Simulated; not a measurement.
Subject: the formation energy of Cl_i in Cu (fcc, Fm-3m). Reaction: 64 Cu (fcc) + 1/2 Cl2 (gas) → cell A.

Cell A: a supercell of 64 sites of Cu (fcc, Fm-3m) with Cl off the lattice sites (6 Cu at 2.18 Å); spin state with PBE: run without spin, k-point mesh 5×5×5.
```
Cu64Cl
1.0
   10.26676     0.00000     0.00000
    5.13338     8.89128     0.00000
    5.13338     2.96376     8.38278
Cu Cl
64 1
Direct
  0.00028   0.99972   0.99972
  0.00028   0.99972   0.25028
  0.99403   0.00597   0.50078
  0.99403   0.00597   0.74922
  0.00028   0.25028   0.99972
  0.99984   0.24984   0.24984
  0.00117   0.25117   0.49883
  0.99984   0.24984   0.75047
  0.99403   0.50078   0.00597
  0.00117   0.49883   0.25117
  0.00117   0.49883   0.49883
  0.99403   0.50078   0.74922
  0.99403   0.74922   0.00597
  0.99984   0.75047   0.24984
  0.99403   0.74922   0.50078
  0.99606   0.75131   0.75131
  0.24953   0.00016   0.00016
  0.25078   0.00597   0.24403
  0.24869   0.00394   0.49869
  0.25078   0.00597   0.74922
  0.25078   0.24403   0.00597
  0.24883   0.25117   0.25117
  0.24883   0.25117   0.49883
  0.25078   0.24403   0.74922
  0.24869   0.49869   0.00394
  0.24883   0.49883   0.25117
  0.24869   0.49869   0.49869
  0.22473   0.47473   0.77527
  0.25078   0.74922   0.00597
  0.25078   0.74922   0.24403
  0.22473   0.77527   0.47473
  0.22473   0.77527   0.77527
  0.50117   0.99883   0.99883
  0.49922   0.00597   0.24403
  0.49922   0.00597   0.50078
  0.50117   0.99883   0.75117
  0.49922   0.24403   0.00597
  0.50047   0.24984   0.24984
  0.49922   0.24403   0.50078
  0.50131   0.24606   0.75131
  0.49922   0.50078   0.00597
  0.49922   0.50078   0.24403
  0.52527   0.47473   0.47473
  0.52527   0.47473   0.77527
  0.50117   0.75117   0.99883
  0.50131   0.75131   0.24606
  0.52527   0.77527   0.47473
  0.50131   0.75131   0.75131
  0.75016   0.00016   0.00016
  0.74972   0.99972   0.25028
  0.75016   0.00016   0.49953
  0.74883   0.99883   0.75117
  0.74972   0.25028   0.99972
  0.74972   0.25028   0.25028
  0.75597   0.24403   0.50078
  0.75597   0.24403   0.74922
  0.75016   0.49953   0.00016
  0.75597   0.50078   0.24403
  0.75394   0.49869   0.49869
  0.75597   0.50078   0.74922
  0.74883   0.75117   0.99883
  0.75597   0.74922   0.24403
  0.75597   0.74922   0.50078
  0.74883   0.75117   0.75117
  0.37500   0.62500   0.62500
```

Reference: Cu (fcc, Fm-3m), 64 atoms in the cell, the relaxed perfect crystal repeated, atoms not moved again; spin state with PBE: run without spin, k-point mesh 5×5×5 on the run's own vectors.

Reference: an isolated Cl2 molecule (singlet) in a box of 11 × 11 × 14 Å.

All numbers come from an electronic-structure code, plane waves with PAW, the program's default PAW set, cutoff 420 eV, 500 eV for r2SCAN. The structures are at rest with PBE, within the held lattices; other levels are single points on them. Neutral cells; Fermi-Dirac smearing of at most 0.10 eV in the solids, energies taken to zero width. The lattices are those relaxed with PBE, so at other levels the solids can be strained, which adds to the spread. Larger cells are relaxed from a start prepared with the learned potential CHGNet, on a coarser mesh till forces fall under 0.03 eV/Å, which some starts already meet. A dispersion term (D3(BJ), or D4 for r2SCAN) was computed beside these levels and is taken off wherever the name lacks it. Nuclei at rest; no vibrational terms. The structures are the rest points that the relaxations reached, not proven lowest. The d electrons get no Hubbard U. Values are for these cell sizes. Mesh and cell size may move defect energies by 0.1 eV or more. Cell A has symmetry Fm-3m within 0.02 Å and got no random move, so less symmetric positions, which may lie lower, weren't tried.

Question: Predict the value from r2SCAN.

Answer: 3.26 eV, for 64 Cu (fcc) + 1/2 Cl2 (gas) → cell A.

Question: How does the value move with the functional?

Answer: 
```tsv
Functional	value (eV)	less r2SCAN
PBE	4.20	0.94
```

The levels shown span 0.94 eV, from r2SCAN (3.26) to PBE (4.20).
